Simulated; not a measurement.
The starting structures come from a database of crystals and need not be the phases stable at ambient conditions.

By PBEsol, the system below comes out a metal.

Data:

```xyz
7
Lattice="4.1526 0.0000 0.0000 0.0000 4.1526 0.0000 0.0000 0.0000 4.0280" Properties=species:S:1:pos:R:3 pbc="T T T"
La     0.0000     0.0000     0.0000
B      0.8300     2.0763     2.0140
B      3.3226     2.0763     2.0140
B      2.0763     0.8300     2.0140
B      2.0763     3.3226     2.0140
B      2.0763     2.0763     3.2229
B      2.0763     2.0763     0.8051
```

Space group of this cell: P4/mmm. The cell is strained (lengths along the current scaled by 0.97, ions clamped); by PBEsol its mean pressure is 2.8 GPa.

The current flows along the normal of the first two printed cell vectors, the (001) (indices of the unstrained crystal) plane of the conventional cell. No spin-orbit coupling; the value is a mean over 0.1 eV about the Fermi level.

Question: State the ballistic conductance per area according to PBEsol.

Answer: 0.48 × 10¹⁵ S/m² for both spins.
